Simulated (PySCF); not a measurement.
PySCF 2.14.0, B3LYP/def2-svp, df: Cd(OH)(k2OAc) (CC1[O][Cd]([OH])<-[O]=1), 10 atoms. The geometry is a generated start, not checked to be a minimum at this level.

```yaml
task: energy
method: b3lyp
basis: def2-svp
two_electron_scheme: density fitting
mol.max_memory: 16000 MB
mf.max_cycle: 100
mf.init_guess: minao (default)
mf.DIIS: CDIIS (default)
mf.diis_space: 8 (default)
mf.grids.level: 3 (default)
effective_core_potentials: those of the basis set, past Kr
basis_functions: 121
grid_points: 132104
```

Hardware: Arm Neoverse V2, 96 cores on 1 socket, no SMT, 1 L3 cache group.

Wall times, medians of two to five repeats, each run alone on the node (launch to exit). Unless noted, each process is bound to its own block of adjacent cores. Build: PyPI wheel: OpenMP (GNU), a bundled serial OpenBLAS 0.3.3 under its C layer, NumPy's threaded OpenBLAS held to generic ARMv8 kernels, libcint, Libxc. Other compilers and libraries give other times. Scratch files lie in a memory file system.

All on 16 threads, 1 BLAS thread. The settings tried, from loose to tight:
- mf.conv_tol = 1e-05 Hartree
- mf.conv_tol = 1e-07 Hartree
- mf.conv_tol = 1e-09 (default)
- mf.conv_tol = 1e-11 Hartree

The tightest serves as the yardstick; it is not itself proven converged.

Problem. Which is the loosest of these settings from which on the result stays within 1.0 meV/atom in energy of the tightest, and what does it save?

Solution. mf.conv_tol = 1e-05 Hartree, the loosest tried: 2.1 s against 2.6 s.

```
setting                        wall time  difference in energy
-----------------------------  ---------  --------------------
mf.conv_tol = 1e-05 Hartree        2.1 s  under 0.001 meV/atom
mf.conv_tol = 1e-07 Hartree        2.2 s  under 0.001 meV/atom
mf.conv_tol = 1e-09 (default)      2.4 s      equal as printed
mf.conv_tol = 1e-11 Hartree        2.6 s                     —
```
